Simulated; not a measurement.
```xyz
16
Lattice="0.0000 4.4377 4.4377 4.4350 0.0009 4.4368 4.4350 4.4368 0.0009" Properties=species:S:1:pos:R:3 pbc="T T T"
Si    -0.0045     0.0000     0.0000
Si     2.2179     2.2222     0.0042
Si     2.2179     0.0042     2.2222
Si     4.4305     2.2189     2.2189
Ge     0.0027     2.2189     2.2189
Si     2.2179     4.4335     2.2155
Si     2.2179     2.2155     4.4335
Ge     4.4377     4.4377     4.4377
C      3.2947     3.2974     3.2974
C      5.6073     5.5467     3.3287
C      5.6073     3.3287     5.5467
C      7.7297     5.5163     5.5163
C      3.2947     5.5780     5.5780
C      5.5444     7.7656     5.5476
C      5.5444     5.5476     7.7656
C      7.7297     7.7968     7.7968
```

Methods: PBE (plane waves to 420 eV, PAW); PBE with spin-orbit coupling (plane waves to 420 eV, PAW); HSE06 (plane waves to 420 eV, PAW). Geometries and values that name no level are of the first. Values not marked SOC have no spin–orbit coupling; PBE gaps are too small against experiment. Its k-point mesh 4×4×4, Fermi–Dirac width 0.01 eV. HSE06 ran on meshes of its own (3×3×3); its edges and gaps are taken over the mesh and over extra points off it, mostly where PBE has its edges.

Question: Give the composition and order of this alloy cell, and its volume, bond lengths and gap.

Answer: A 16-atom cell of (Si,Ge)C started in the zinc blende structure, site fractions Si 0.750, Ge 0.250, short-range order -0.11 in the first shell of the mixed sites (0 is random, a negative value favours unlike neighbours), space group Amm2 at the end, an ordered arrangement that its symmetry holds.
The volume per atom comes out as 10.91 Å³, the C–Si bonds comes out as 1.906 Å on average, from 1.881 to 1.925 (24) and the C–Ge bonds is 1.967 Å on average, from 1.956 to 1.977 (8). The PBE gap over the mesh and listed points off it is 1.38 eV and the HSE06 gap (3×3×3 mesh) is 2.21 eV. The PBE+SOC gap over the mesh and listed points off it is 1.38 eV.
